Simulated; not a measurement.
Consider a (001) superlattice of 8 unit cells of SrTiO3 and 1 of KTaO3 (both in the cubic perovskite type), in-plane lattice that of KTaO3; the cell holds Sr8O27Ti8K1Ta1 (untilted, as the cell's symmetry holds it, where a distortion can lie lower; ending in P4mm with a mean c/a of 0.97, so no longer cubic).

The numbers are results of PBE (plane waves to 420 eV, PAW), not measurements. Spin–orbit coupling is left out; the runs are not spin-polarised. Its k-point mesh 9×9×1, Fermi–Dirac width 0.05 eV.

Q: Predict its period.

A: The period is 35.26 Å. The in-plane lattice vector comes out as 4.025 Å and the strain of bulk SrTiO3 held on this lattice, in plane and along the normal comes out as +2.24 %, then -1.30 %.
